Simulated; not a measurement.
A structure of Pb-slab on MoTe2 (a run towards one local minimum of the spacing) (MoTe2 trigonal-prismatic (1H); facing Pb atop Te, held by symmetry; layers strained to one cell) off equilibrium:

```
CELL_PARAMETERS angstrom
      3.50361     0.00000     0.00000
     -1.75181     3.03422     0.00000
      0.00000     0.00000    33.11100
ATOMIC_POSITIONS crystal
  Te 0.66667 0.33333 0.27181
  Mo 0.33333 0.66667 0.32648
  Te 0.66667 0.33333 0.38114
  Pb 0.66667 0.33333 0.46873
  Pb 0.00000 0.00000 0.55521
  Pb 0.33333 0.66667 0.64170
  Pb 0.66667 0.33333 0.72819
```

Level of theory: PBE+D3(BJ) (plane waves to 420 eV, PAW). Spin–orbit coupling is left out; the runs are not spin-polarised. Its k-point mesh 15×15×1, Fermi–Dirac width 0.05 eV. A dipole correction is on.

**Question.** What forces act on the atoms (eV/Å, in the order given)?

**Answer.** 
| atom | Fx | Fy | Fz |
|---|---|---|---|
| Te1 | 0.000 | 0.000 | -0.101 |
| Mo2 | 0.000 | 0.000 | -0.136 |
| Te3 | 0.000 | 0.000 | -1.108 |
| Pb4 | 0.000 | 0.000 | 1.182 |
| Pb5 | 0.000 | 0.000 | 0.157 |
| Pb6 | 0.000 | 0.000 | 0.089 |
| Pb7 | 0.000 | 0.000 | -0.083 |
